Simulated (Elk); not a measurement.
Short convergence ladders for Ta (Im-3m, 1 atom in the cell)

```yaml
crystal:
  lattice:
    - [-1.65825, 1.65825, 1.65825]
    - [1.65825, -1.65825, 1.65825]
    - [1.65825, 1.65825, -1.65825]
  atoms:
    - { symbol: Ta, position: [0.00000, 0.00000, 0.00000] }
```

Base method: PBE, all-electron FP-LAPW, Elk's shipped species files, APW+lo basis with extra local orbitals (Elk).

Base settings: xctype = 20; rgkmax = 8; stype = 3; swidth = 0.00367493 Ha; ngridk = 7 7 7; gmaxvr = 16 1/bohr; nxlo = 2; lorbcnd = true; rmtscf = 0.91; lmaxi = 2.

**The width of Fermi-Dirac smearing**

In this ladder: ngridk = 12 12 12.

Narrow widths need finer meshes than wide ones, so the last steps can hold mesh noise.

Only quantities that move along the ladder and can be compared are tabulated; pressure is left out, and the forces are zero by symmetry.

| swidth | free energy less the last step's (meV/atom) | energy extrapolated to zero width less the last step's (meV/atom) |
|---|---|---|
| 0.0367493 Ha | -1626.99 | -117.92 |
| 0.0183747 Ha | -462.44 | -56.83 |
| 0.0110248 Ha | -184.68 | -23.77 |
| 0.00734986 Ha | -86.80 | -11.21 |
| 0.00367493 Ha | -20.02 | -2.79 |
| 0.00183747 Ha | 0.00 | 0.00 |

Widest swidth that holds the free energy within 5 meV/atom: not settled: the last two steps still differ by 20 meV/atom, over half the tolerance, so the ladder does not show it.

Widest swidth that holds the energy extrapolated to zero width within 2 meV/atom: not settled: the last two steps still differ by 2.8 meV/atom, over half the tolerance, so the ladder does not show it.

The extrapolation to zero width removes most of the smearing's effect on the energy.

**The width of Methfessel-Paxton smearing**

In this ladder: stype = 1; ngridk = 12 12 12.

Narrow widths need finer meshes than wide ones, so the last steps can hold mesh noise.

Only quantities that move along the ladder and can be compared are tabulated; pressure is left out, and the forces are zero by symmetry.

```tsv
swidth	total energy (no entropy term) less the last step's (meV/atom)
0.0367493 Ha	15.20
0.0183747 Ha	6.60
0.0110248 Ha	1.83
0.00734986 Ha	0.57
0.00367493 Ha	0.40
0.00183747 Ha	0.00
```

Widest swidth that holds the total energy (no entropy term) within 2 meV/atom of the last step, with all finer ones: 0.0110248 Ha; the step before is off by 6.6 meV/atom.

On the base run: the starting cell has typed, rounded lattice constants, without a prior relaxation at this level. Its lattice was rescaled by up to half a per cent. Spin polarisation is off. Values depend on the basis (sphere radii, cutoffs, local orbitals), which need not be converged.

Left out of this page: 4 runs of the series outside the window shown, repeating another row's setting, or not comparable.
